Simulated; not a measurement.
Take PbTiO$_{3}$ in the cubic perovskite structure (space group Pm-3m, No. 221; a = 3.967 Å) as the base.

Calculations: PBE (PAW; 420 eV plane waves; scalar-relativistic without spin-orbit coupling), earlier PAW set.

For the base:

- Valley order: Γ 1.66 eV
- Volume per atom: 12.48 Å³

It is then changed as follows: cell and atoms relaxed at a pressure of 22.5 GPa.

**Question.** Predict the new valley order.

**Answer.** The valley order (the lowest conduction-band minima on the path, energy above the VBM, named in the base's zone) becomes X along ⟨100⟩ 1.51 eV; a point along ⟨100⟩, about 0.7 Å⁻¹ from Γ 1.51 eV; Γ 1.51 eV; a point along ⟨111⟩, about 0.7 Å⁻¹ from Γ 2.64 eV (base: Γ 1.66 eV).

**Question.** Estimate the effect on the volume per atom.

**Answer.** The volume per atom falls by 1.22 Å³, from 12.48 Å³ to 11.26 Å³.

With Pb present, leaving out spin-orbit coupling can change the band edges. The levels and masses belong to the bands next to the band gap. Load acts through the strain it causes; cell and atoms are relaxed under it. Whether these cells are dynamically stable was not tested. Competing high-pressure phases were not computed. All final runs are without spin polarisation. Many cubic perovskites are stable only at high temperature; tilts and polar distortions were not tested. This is not the structure that PbTiO3 has at room temperature and ambient pressure.
